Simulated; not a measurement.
Band offset of ZnSe/ZnTe (001) on ZnSe by the potential line-up, from a (001) superlattice of 6 double layers of ZnSe and 6 of ZnTe (both in the zinc blende type), in-plane lattice that of ZnSe strained by +1 %; the cell holds Zn12Se6Te6. Offsets are the edge of ZnTe less that of ZnSe.

Level of theory: PBE (plane waves to 420 eV, PAW). Spin–orbit coupling is left out; with elements this heavy it can move edges by tenths of an eV. Its k-point mesh 6×6×1, Fermi–Dirac width 0.01 eV.

```
quantity (eV)                                       ZnSe   ZnTe
-------------------------------------------------  -----  -----
valence edge over the bulk's mean potential (PBE)  1.348  1.315
conduction edge over the same (PBE)                2.418  2.396
```

In the superlattice the mean electrostatic potential energy in ZnTe lies +0.840 eV against that in ZnSe (PBE).

Work out the offsets and the type of alignment.

Valence: 1.315 − (1.348) + (+0.840) = +0.807 eV. Conduction: 2.396 − (2.418) + (+0.840) = +0.818 eV. The junction is type II (staggered).
